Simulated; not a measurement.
Phonon-limited resistivity of OsSi (Pm-3m) against temperature in μΩ·cm, PBEsol, DFPT electron-phonon coupling, linearised Boltzmann equation, harmonic crystal at a fixed cell.

```
T         ρ
-----  ----
50 K   0.31
77 K   0.73
100 K  1.12
150 K     …
200 K   2.9
250 K   3.8
273 K   4.2
300 K   4.7
350 K   5.6
400 K   6.4
500 K     …
600 K     …
800 K  13.4
```

Problem. Complete the blanks.

Solution. 
- 150 K, ρ: 2.0
- 500 K, ρ: 8.1
- 600 K, ρ: 9.9

A metal at this level (no band gap). Only scattering by harmonic phonons is included (no impurities, grain boundaries, electron-electron scattering or thermal expansion). Spin-orbit coupling is left out, which matters with elements this heavy. Halving the electron mesh (28x28x28) moves the resistivity by up to 4 %. Smearing 0.20 eV; phonons on a 5x5x5 q mesh, which this run doesn't test and which matters most at low temperature.

Computed structure, not matched to a measured one here, so possibly hypothetical: OsSi (Pm-3m).
